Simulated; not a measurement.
## N on the 1x1 (0001) surface of TiB2 (cut with top plane 2 B), one in a 2x2 cell, started at the site 'hollow B'

Level of theory: PBE (plane waves to 420 eV, PAW).

Model: 45-atom slab, 9.5 Å thick at the start under the adsorbate (thin: gaps and levels are the slab's own), 5x5x1 mesh, Fermi-Dirac 0.1 eV, dipole correction, 20 atoms held, the rest relaxed; held to the start's symmetry, so lower structures may exist; no spin, no spin-orbit, no U, no dispersion correction. At the end it is bonded to 3 B + Ti. In PBE it is, or lies within 0.03 eV of, the lowest of the starts that converged.

```json
{
 "adsorption energy against ½ N2(g)": "0.26 eV",
 "work_function_of_the_top_face": "5.75 eV",
 "change_of_the_work_function": "-0.29 eV",
 "change_of_the_step_from_the_bottom_to_the_top_vacuum_level_against_the_clean_slab": "-0.28 eV",
 "energy_released_by_relaxation": "1.16 eV",
 "height of the binding atom over the mean of the host atoms within 0.3 Å of the top one": "0.816 Å",
 "nearest_host_atoms_of_the_binding_atom": "B at 1.39 Å, B at 1.60 Å, B at 1.60 Å",
 "largest_move_of_a_host_atom": "0.25 Å",
 "cost": "very roughly 12 core-minutes"
}
```

A negative adsorption energy means that the adsorbate is more stable on the surface than in its reference.
